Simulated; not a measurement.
SnO₂ under load (space group P4_2/mnm), PBE, rigid bands. Condition of this run: biaxial stress in the c plane of 6 GPa (compression positive) (the target of the relaxation). Band gap 1.20 eV, N_c = 2.09e18 cm⁻³ and N_v = 4.55e19 cm⁻³ at 300 K, conductivity masses along z (a = (4.68, 0.00, 0.00) Å; b = (0.00, 4.68, 0.00) Å; c = (0.00, 0.00, 3.26) Å) of 0.186 mₑ (electrons) and 1.82 mₑ (holes). Take k_BT = 0.02585 eV.

### Question
What thermal injection velocity √(2k_BT/πm) limits a ballistic channel along the direction named?

### Answer
1.25e7 cm/s for electrons and 3.99e6 cm/s for holes, a ratio of √(m_h/m_e) = 3.13, for dilute carriers.

### Question
A film of it is 5 nm thick, with its normal along the direction named. Estimate the confinement energies in an infinite well.

### Answer
ħ²π²/(2m t²) = 0.376 eV·nm²/(m/mₑ × t²) gives 80.9 meV for electrons and 8.26 meV for holes, so the gap would widen to about 1.29 eV. Finite barriers and nonparabolic bands lower this, and with several valleys or bands the heaviest mass along the normal sets the lowest level, not this average.

### Question
Find the intrinsic carrier density and the intrinsic Fermi level.

### Answer
n_i = √(N_c N_v) exp(−E_g/2k_BT) = 9.75e18 × exp(−23.21) = 8.1e8 cm⁻³. The level lies (k_BT/2) ln(N_v/N_c) = 40 meV from mid-gap (positive towards the conduction band). Each 0.1 eV added to the gap lowers n_i by a factor of 6.9.

Rigid bands with the computed gap, which PBE makes far too small in SnO₂, so the real intrinsic density is many orders of magnitude lower; masses take one relaxation time for all states. Spin-orbit coupling is left out; where it splits the top of the valence band, N_v and the p-type Seebeck coefficient come out somewhat high without it. Geometry: cell and atoms relaxed with PBEsol.
